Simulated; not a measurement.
CoSi (B20 type), cell Co32Si32, started from the crystal, held near 4 GPa [in the run: it stayed crystalline; mean temperature 300 K (target 300 K)]; MD at a mean temperature of 300 K and a mean pressure of 4.0 GPa, 3.1 ps sampled (in preparation the cell's shape was held), k-points: one point, (1/4, 1/4, 1/4), no spin polarisation or spin-orbit coupling.

Prepared at the same level. The single k-point off the zone centre breaks the cell's symmetry and adds a spurious shear stress. Local magnetic moments are left out. On the run's last frame a denser k-mesh moved the forces by 0.017 eV/Å rms, the static pressure by -0.02 GPa and the free energy by -2 meV/atom, which is about how far such values are converged. Warnings of the run: stress scf threshold loose, symmetry auto disabled.

What Si-Si-Si angle; volume per atom does PBE run with an electronic-structure code give?


- Si-Si-Si angle = mean 102°, spread 27°, most frequent near 110°
- volume per atom = 10.8 Å³
